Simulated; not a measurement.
```xyz
2
Lattice="0.0000 2.8084 2.9364 2.8084 0.0000 2.9364 2.8084 2.8084 0.0000" Properties=species:S:1:pos:R:3 pbc="T T T"
As     4.2126     4.2126     4.4046
Al     0.0000     0.0000     0.0000
```

No spin polarisation.

Level of theory: r2SCAN, no spin-orbit coupling, earlier PAW set. Γ-centred 10×10×10 mesh, Fermi–Dirac width 0.05 eV.

### Question
What is the computed smallest direct gap?

### Answer
2.42 eV.

### Question
What is the computed electron mass?

### Answer
0.86 mₑ along k, 0.25 mₑ across (at X).

### Question
Predict the valence-band top at Γ (three highest levels, from the VBM).

### Answer
0.00, 0.00, -0.24 eV.

### Question
Predict the gap character.

### Answer
Indirect, Γ → X.

Load acts through the strain it causes; cell and atoms are relaxed under it. Masses are band curvatures over ±0.01 Å⁻¹ around the edge. Along k means along the line from Γ to the band edge. Beyond what the load breaks, stability against distortions was not tested. The cell was made from AlAs in the zinc blende structure (space group F-43m, No. 216) by this change: uniaxial stress, 3 GPa tension along z.
